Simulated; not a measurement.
Start of a relaxation of fcc Cu (1 1 1) on zinc-blende BN (1 1 1) (film strained to the substrate, started from cuts of the bulks and a machine-learned relaxation), prepared with a machine-learned potential:

```
CELL_PARAMETERS angstrom
      2.56315     0.00000    -0.01204
      1.28157     2.21975    -0.01188
     -1.40194    -0.43767    25.53349
ATOMIC_POSITIONS crystal
  B  0.90014 0.06669 0.04119
  B  0.26168 0.42206 0.12356
  B  0.62992 0.77435 0.20532
  B  0.00084 0.12595 0.28731
  B  0.37364 0.47728 0.36947
  B  0.74924 0.82846 0.45185
  B  0.12745 0.18002 0.53453
  N  0.24006 0.40521 0.05972
  N  0.60319 0.75966 0.14204
  N  0.97195 0.11205 0.22453
  N  0.34335 0.46362 0.30665
  N  0.71639 0.81486 0.38863
  N  0.09201 0.16585 0.47032
  N  0.47080 0.51733 0.55176
  Cu 0.60632 0.51396 0.63160
  Cu 0.02409 0.89617 0.71217
  Cu 0.41152 0.26114 0.79417
  Cu 0.76346 0.62333 0.87576
  Cu 0.05024 0.01360 0.95759
```

Computed with PBE (plane waves to 420 eV, PAW). No spin–orbit coupling; the runs are not spin-polarised. Its k-point mesh 14×14×1, Fermi–Dirac width 0.05 eV.

Held fixed: cell quantities a, b, gamma; free forces relaxed under 0.04 eV/Å.

Question: What does it relax into, and how much energy is released?

Answer: The energy falls by 0.171 eV, and it relaxes into this cell, whose small departures from threefold symmetry are within what the force threshold leaves:

```
CELL_PARAMETERS angstrom
      2.56240    -0.00061    -0.06310
      1.28059     2.21895    -0.07870
     -1.91040    -0.91231    25.46578
ATOMIC_POSITIONS crystal
  B  0.84648 0.90427 0.03766
  B  0.23535 0.29246 0.12110
  B  0.62363 0.68004 0.20375
  B  0.01186 0.06774 0.28644
  B  0.40006 0.45551 0.36913
  B  0.78828 0.84340 0.45193
  B  0.17709 0.23199 0.53561
  N  0.19330 0.25073 0.05790
  N  0.58181 0.63874 0.14092
  N  0.97018 0.02644 0.22366
  N  0.35840 0.41416 0.30634
  N  0.74659 0.80192 0.38901
  N  0.13465 0.18964 0.47159
  N  0.52219 0.57708 0.55339
  Cu 0.57345 0.63130 0.63161
  Cu 0.95981 0.01990 0.71305
  Cu 0.34842 0.40935 0.79577
  Cu 0.73760 0.79877 0.87755
  Cu 0.12712 0.18817 0.96174
```
